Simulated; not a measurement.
Consider this model of amorphous Si30N45Ta3.

```
TaN15Si10
1.0
    9.54588     0.13027    -0.03881
    0.13027     9.62733    -0.12174
   -0.03881    -0.12174     9.64637
Si N Ta
30 45 3
Direct
  0.41818   0.68730   0.34131
  0.12281   0.77453   0.45388
  0.09298   0.68993   0.89536
  0.26753   0.19456   0.23798
  0.34301   0.74055   0.89520
  0.78161   0.97858   0.06531
  0.53947   0.49707   0.96828
  0.51414   0.14434   0.45585
  0.26574   0.47638   0.38438
  0.84250   0.25502   0.96405
  0.80168   0.25679   0.21497
  0.56064   0.96490   0.81886
  0.09314   0.03025   0.61137
  0.03380   0.50879   0.55979
  0.37428   0.90292   0.60265
  0.75744   0.37556   0.48250
  0.61346   0.75088   0.06102
  0.02059   0.03072   0.24994
  0.59144   0.28640   0.75851
  0.63323   0.86603   0.32533
  0.88087   0.53579   0.08256
  0.11935   0.72580   0.18804
  0.93327   0.80925   0.68298
  0.74006   0.03514   0.56778
  0.30739   0.47208   0.72770
  0.51841   0.37013   0.24926
  0.06990   0.27871   0.74054
  0.33790   0.15765   0.73773
  0.04840   0.25219   0.40142
  0.87364   0.75999   0.29407
  0.90786   0.15803   0.31959
  0.68678   0.35278   0.31810
  0.49496   0.38321   0.08134
  0.47828   0.66858   0.97469
  0.91540   0.96987   0.59819
  0.64959   0.90275   0.96468
  0.43741   0.50883   0.34610
  0.20169   0.89364   0.54944
  0.79265   0.71690   0.73621
  0.96474   0.98423   0.08185
  0.19572   0.05618   0.76207
  0.00655   0.68805   0.54983
  0.06665   0.20072   0.57450
  0.64535   0.93167   0.66752
  0.16098   0.09559   0.33368
  0.23878   0.12295   0.07260
  0.39513   0.08368   0.57207
  0.17630   0.35019   0.30071
  0.02929   0.85430   0.31294
  0.50274   0.14432   0.82170
  0.70235   0.51023   0.58946
  0.98519   0.44068   0.71341
  0.19532   0.76287   0.03479
  0.45892   0.77061   0.50070
  0.71123   0.58892   0.02448
  0.74689   0.74991   0.41823
  0.24224   0.61916   0.81191
  0.97086   0.57786   0.93984
  0.75664   0.85296   0.18974
  0.22766   0.67313   0.33223
  0.43729   0.22111   0.31365
  0.93575   0.40389   0.44628
  0.48838   0.44418   0.78177
  0.88679   0.36330   0.10349
  0.24773   0.31374   0.76989
  0.98644   0.19364   0.87472
  0.96499   0.63110   0.20851
  0.41014   0.86324   0.78389
  0.03675   0.83840   0.82147
  0.73475   0.34037   0.84751
  0.22230   0.48952   0.55515
  0.51054   0.78103   0.22583
  0.64243   0.02242   0.40763
  0.66156   0.22617   0.57805
  0.74390   0.15274   0.07468
  0.82023   0.52695   0.79955
  0.64995   0.70240   0.58402
  0.11579   0.03520   0.95032
```

Methods: PBE, scalar-relativistic without spin-orbit coupling; r2SCAN, scalar-relativistic without spin-orbit coupling; HSE06, scalar-relativistic without spin-orbit coupling. Neutral PBE cell, which sets geometry, pressure and energy: sampling: a 2×2×2 Γ-centred mesh; Fermi-Dirac width 0.02 eV; no spin polarisation. Exact exchange is cut at the faces of this 10 Å cell, which leaves hybrid gaps a finite-size error.

Preparation: random packing, a CHGNet melt and quench, and a DFT relaxation. N atoms were pushed apart during the dynamics, to hinder bonds among them. The hot cell started wider than the set density and was brought back towards it in steps. It is the lowest in DFT energy of 2 quenches. It is a model cell: composition and starting density were chosen by hand, and all elements were melted together. No dispersion term was used. The simulated quench is rapid and tends to freeze in more defects than a deposited or slowly cooled glass has. Values belong to this one cell and scatter from quench to quench. The volume was held where the preparation left it and the shape relaxed.

Problem. Give the pressure, the energy against reference phases and the spacing of the highest filled and lowest empty levels.

Solution. 
Pressure on a 2×2×2 Γ-centred mesh: 3.42 GPa
Largest force and stress component on that mesh (the relaxation ran on the zone centre alone): 0.22 eV/Å and 3.4 GPa
Energy relative to beta Si3N4 + Ta3N5 (Cmcm) (lowest mix at this level among the phases computed, not always the ambient ones): 0.342 eV/atom
Level gap on a 2×2×2 Γ-centred mesh (PBE): 1.83 eV
Level gap at the zone centre (PBE): 1.88 eV
Level gap at the zone centre (r2SCAN): 2.17 eV
Level gap at the zone centre (HSE06): 3.03 eV
Distance between the nearest levels spread over more than a fifth of the atoms or a third of the atoms of their main element (six at least) (PBE, zone centre): 2.13 eV

Problem. At PBE and the zone centre, how localised are the states just below and above the Fermi level (participation number: the atoms over which a state spreads)?

Solution. The highest filled state is spread over 3.6 atoms' worth, largest on N33, with weights by element (charge in smoothed Voronoi cells) N 0.88, Si 0.11, Ta 0.01. The lowest empty state is spread over 7.4 atoms' worth, largest on Ta77, with weights by element (charge in smoothed Voronoi cells) Ta 0.50, N 0.38, Si 0.12.

At PBE the levels at the filled edge of the gap are localised (band-tail or defect states), and the nearest spread-out levels lie 2.1 eV apart at the zone centre.

Bonds are counted up to Si-Si 2.60 Å, Si-N 2.18 Å, Si-Ta 2.78 Å, N-N 1.70 Å, N-Ta 2.65 Å, Ta-Ta 3.12 Å. Two cations that share two anions don't count as bonded, nor two that share one unless they lie closer than Si-Si 2.38 Å, Si-Ta 2.71 Å, Ta-Ta 3.04 Å.

Added carriers, by the program with PBE, scalar-relativistic without spin-orbit coupling on the zone centre alone. Charged cells keep the cell fixed and stand in a uniform background, with no image correction, at a width of 0.01 eV; where the count is odd the moment is locked at 1 μB, unless the neutral cell bore moments. Each starts from the undistorted neutral geometry alone. PBE's self-interaction favours spread-out carriers, so it can miss traps that a hybrid finds.

Problem. What happens at PBE when the cell takes an extra electron and the atoms relax?

Solution. Relaxation lowers the charged cell by 0.26 eV. The largest moves are Ta76 0.11 Å, Si7 0.10 Å, Ta77 0.10 Å, N54 0.09 Å. The level that holds the added charge spreads over 7.8 atoms' worth, most on Ta76 (weight 0.25): a partly localised carrier. No bond crosses its cut-off with a change of over 0.15 Å (metal-metal contacts aside). Made neutral again at that geometry, the cell lies +0.32 eV from the neutral start.

Problem. What happens at PBE when the cell takes a hole and the atoms relax?

Solution. Relaxation lowers the charged cell by 0.16 eV. The largest moves are N70 0.24 Å, Si7 0.21 Å, N34 0.10 Å, N66 0.09 Å. The level that was emptied spreads over 3.2 atoms' worth, most on N33 (weight 0.54): a localised (trapped) carrier, which neighbours of that atom can share. No bond crosses its cut-off with a change of over 0.15 Å (metal-metal contacts aside). Made neutral again at that geometry, the cell lies +0.49 eV from the neutral start.

A PBE run started with 1 μB on atoms that lack a bond or may hold spare charge lost its moments; other starts weren't tried.
